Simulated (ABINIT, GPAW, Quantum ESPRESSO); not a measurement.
## Bulk modulus against equilibrium volume of rutile-structure SiO2 (space group 136) over programs and functionals

Each row is a third-order Birch-Murnaghan fit to seven to nine volumes of rutile-structure SiO2 (space group 136) in one program and functional, each with its own basis, cutoff and mesh; V0 is in Å^3/atom and B0 in GPa. Along one equation of state d ln B/d ln V = -B', so if levels differed mainly by where they put the minimum, ln B0 would fall on a line in ln V0 with a slope near -B0'.

| program, functional, potentials | ln V0 | ln B0 | V0 (Å^3/atom) | B0 (GPa) |
|---|---|---|---|---|
| ABINIT, LDA, PseudoDojo | 2.030 | 5.815 | 7.61 | 335.2 |
| Quantum ESPRESSO, LDA, GBRV | 2.039 | 5.817 | 7.69 | 336.1 |
| GPAW, LDA, PAW | 2.052 | ? | 7.78 | ? |
| ABINIT, PBEsol, PseudoDojo | 2.057 | 5.761 | 7.82 | 317.8 |
| Quantum ESPRESSO, PBEsol, GBRV | 2.062 | 5.763 | 7.87 | 318.2 |
| GPAW, PBEsol, PAW | 2.075 | 5.759 | 7.96 | 317.1 |
| ABINIT, PBE, PseudoDojo | 2.079 | 5.702 | 8.00 | 299.5 |
| Quantum ESPRESSO, PBE, PSlibrary PAW | 2.083 | 5.704 | 8.03 | 300.1 |
| Quantum ESPRESSO, PBE, GBRV | 2.084 | 5.702 | 8.04 | 299.5 |
| GPAW, PBE, PAW | 2.095 | 5.701 | 8.13 | 299.0 |

Fit ln B0 of the 9 rows that show it with a straight line. With u = ln V0 - 2.067, the rows have u = -0.037000, -0.028000, -0.010000, -0.005000, 0.008000, 0.012000, 0.016000, 0.017000, 0.028000. Means: u 0.00011111, ln B0 5.7471. About the means, the sum of products is -0.0078811 and the sum of squares of u is 0.0038149; the slope is their ratio. Least squares gives ln B0 = 5.7473 - 2.066·u. Residuals (row less fit): -0.0087, 0.0119, -0.0070, 0.0054, 0.0282, -0.0205, -0.0102, -0.0102, 0.0115; standard error 0.0163 (degrees of freedom: 7). The slope is -2.1; the rows' own B0' run from 4.1 to 4.3, so the line is flatter than -B0': at one and the same volume the levels with the larger V0 are the stiffer ones.

Q: What does the fit predict for ln B0 at ln V0 = 2.052, and how far is the calculated value from it?

A: u = -0.015000, so ln B0 = 5.7473 - 2.066 × (-0.015000) = 5.7783. The calculation gives 5.820, 0.0417 above the prediction (35.0 % of the range of ln B0 in the table). The row lies between fitted rows. From the scatter of the fitted rows alone, a prediction at this place has a standard error of 0.0176, so the miss is 2.4 times that.

The shape of the cell and the inner coordinates aren't relaxed, so V0 and B0 belong to this uniform scaling; a relaxed crystal lies no higher in energy and is usually softer. This is stishovite, a high-pressure phase. The runs keep the symmetry of the cell, so they don't test it for distortions. Spin polarisation is off; occupations are Fermi-Dirac, smeared by 0.05 eV in metals and 0.01 eV otherwise. Cutoffs and mesh are single choices, not tested for convergence of this quantity. No row is a reference.
